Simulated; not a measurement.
Element substitutions in PbF2

Consider PbF$_{2}$ in the fluorite structure (space group Fm-3m, No. 225).

```yaml
crystal:
  lattice:
    - [0.00000, 2.96061, 2.96061]
    - [2.96061, 0.00000, 2.96061]
    - [2.96061, 2.96061, 0.00000]
  atoms:
    - { symbol: Pb, position: [0.00000, 0.00000, 0.00000] }
    - { symbol: F, position: [0.25000, 0.25000, 0.25000] }
    - { symbol: F, position: [0.75000, 0.75000, 0.75000] }
```

Each row replaces one element on all its sites; cell and atoms are relaxed.

Method: r2SCAN, PAW, cutoff 500 eV, no SOC.

```json
[
 {"variant": "base", "shortest interatomic distance": "2.564 Å", "band gap": "4.93 eV"},
 {"variant": "Pb → Se", "shortest interatomic distance": "2.437 Å", "band gap": "zero"},
 {"variant": "Pb → Pd", "shortest interatomic distance": "2.297 Å", "band gap": "zero"},
 {"variant": "Pb → Si", "shortest interatomic distance": "2.343 Å", "band gap": "3.29 eV"}
]
```

Other magnetic orders, which the real material may have, were not ruled out. Spin-orbit coupling, missing from the scalar runs, can matter with Pb. Stability against distortions was not tested. As relaxed here, SeF2, PdF2 and SiF2 are hypothetical phases, not in the database extracts checked. No Hubbard U is applied, and correlation can decide whether such a compound is a metal.
